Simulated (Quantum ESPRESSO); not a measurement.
**Short convergence ladders for HfO₂ (I4mm, 3 atoms in the cell)**

```yaml
crystal:
  lattice:
    - [1.79066, -1.79066, 2.53238]
    - [1.79066, 1.79066, 2.53238]
    - [-1.79066, -1.79066, 2.53238]
  atoms:
    - { symbol: Hf, position: [0.01974, 0.99013, 0.99013] }
    - { symbol: O, position: [0.50000, 0.75000, 0.25000] }
    - { symbol: O, position: [0.50000, 0.25000, 0.75000] }
```

Base method: PBE, SSSP 1.1.2 efficiency (PBE) pseudopotentials (plane waves; Quantum ESPRESSO 7.5).

Base settings: ecutwfc = 60 Ry; ecutrho = 480 Ry; occupations = smearing; smearing = fermi-dirac; degauss = 0.00147 Ry; potentials = {Hf: Hf-sp.oncvpsp.upf, O: O.pbe-n-kjpaw_psl.0.1.UPF}; K_POINTS = automatic 4 4 4 0 0 0; conv_thr = 1e-10 Ry; mixing_beta = 0.4.

The count of work is k-points × plane waves × bands × iterations; it is no time. 

**Shifted k-point meshes**

On HfO₂ (I4mm, 3 atoms in the cell): the same crystal, but set up in face-centred cubic primitive vectors, (0, 2.53238, 2.53238), (2.53238, 0, 2.53238) and (2.53238, 2.53238, 0) Å. The meshes divide the reciprocal vectors of this cell, not those of the cell listed above.

Shifted meshes do not hold Γ, so a gap read on them misses any band edge there.

Only quantities that move along the ladder and can be compared are tabulated.

| K_POINTS | free energy less the last step's (meV/atom) | pressure (GPa) | largest difference of a force vector from the last step's (eV/Å) | gap on the mesh (eV) | count of work / last |
|---|---|---|---|---|---|
| automatic 2 2 2 1 1 1 | -24.69 | 2.55 | 0.036 | 5.711 | 0.0033 |
| automatic 3 3 3 1 1 1 | -1.63 | 3.08 | 0.004 | 4.854 | 0.012 |
| automatic 4 4 4 1 1 1 | -0.18 | 3.11 | 0.001 | 4.451 | 0.024 |
| automatic 6 6 6 1 1 1 | 0.01 | 3.11 | 0.000 | 4.119 | 0.070 |
| automatic 8 8 8 1 1 1 | 0.00 | 3.11 | 0.000 | 3.993 | 0.16 |
| automatic 10 10 10 1 1 1 | 0.00 | 3.11 | 0.000 | 3.933 | 0.30 |
| automatic 12 12 12 1 1 1 | 0.01 | 3.11 | 0.000 | 3.900 | 0.52 |
| automatic 15 15 15 1 1 1 | 0.00 | 3.11 | 0.000 | 3.872 | 1.0 |

Coarsest K_POINTS that holds the pressure within 0.1 GPa of the last step, with all finer ones: automatic 3 3 3 1 1 1, at 0.012 of the last step's count of work; the step before is off by 0.57 GPa.

Coarsest K_POINTS that holds the free energy within 5 meV/atom of the last step, with all finer ones: automatic 3 3 3 1 1 1, at 0.012 of the last step's count of work; the step before is off by 25 meV/atom.

Coarsest K_POINTS that holds the forces within 0.01 eV/Å of the last step, with all finer ones: automatic 3 3 3 1 1 1, at 0.012 of the last step's count of work; the step before is off by 0.036 eV/Å.

**The width of Fermi-Dirac smearing**

The mesh stays at the base's, so the ladder's end is converged at best in this setting alone.

Only quantities that move along the ladder and can be compared are tabulated.

```csv
degauss,free energy less the last step's (meV/atom),pressure (GPa),largest difference of a force vector from the last step's (eV/Å),gap on the mesh (eV)
0.073499 Ry,-155.01,8.44,0.074,4.058
0.036749 Ry,-5.09,3.41,0.004,3.840
0.0147 Ry,0.00,3.11,0.000,3.822
0.0073499 Ry,0.00,3.11,0.000,3.822
```

Widest degauss that holds the forces within 0.01 eV/Å of the last step, with all finer ones: 0.036749 Ry; the step before is off by 0.074 eV/Å.

Widest degauss that holds the pressure within 0.2 GPa of the last step, with all finer ones: 0.0147 Ry; the step before is off by 0.30 GPa.

Widest degauss that holds the free energy within 2 meV/atom of the last step, with all finer ones: 0.0147 Ry; the step before is off by 5.1 meV/atom.

On the base run: the starting cell has typed, rounded lattice constants, without a prior relaxation at this level. Its lattice was rescaled by up to half a per cent. The structure is cubic fluorite-type HfO₂ with the Hf atom moved a little off its site on purpose, which lowers the symmetry to I4mm. Spin-orbit coupling is off. In the base run, with a pressure of about 3 GPa the cell is away from its equilibrium volume at this level.
